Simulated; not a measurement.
A 16-atom cell of (Ga,In)P started in the wurtzite structure, site fractions Ga 0.500, In 0.500, short-range order -0.17 among the nearest mixed sites of the first mixed sublattice (0 is random, a negative value favours unlike neighbours), space group P1 at the end. The mixed sublattice has 8 sites.

The mixing enthalpy is taken against the end members in the wurtzite type (which need not be the stable form of GaP and InP), relaxed in the same cell and mesh.

Values marked by level come from PBE (plane waves to 420 eV, PAW); HSE06 (plane waves to 420 eV, PAW). Geometries and values that name no level are of the first. Scalar-relativistic, without spin–orbit coupling; PBE gaps are too small against experiment. Its k-point mesh 3×4×4, Fermi–Dirac width 0.01 eV. HSE06 ran on meshes of its own (2×3×3); its edges and gaps are taken over the mesh and over extra points off it, mostly where PBE has its edges.

| cell | energy at zero smearing (eV) |
|---|---|
| GaP | -36316.305 |
| InP | -50831.959 |
| GaInP2 | -43573.830 |

Question: Work out the mixing enthalpy per mixed site and the interaction parameter Ω of a regular solution.

Answer: With x = 4/8 of the second end member, ΔH = [-43573.830 − 4/8 × (-36316.305) − 4/8 × (-50831.959)] / 8 = 37.7 meV against the separate end members. Ω = ΔH / x(1 − x) = 151 meV.
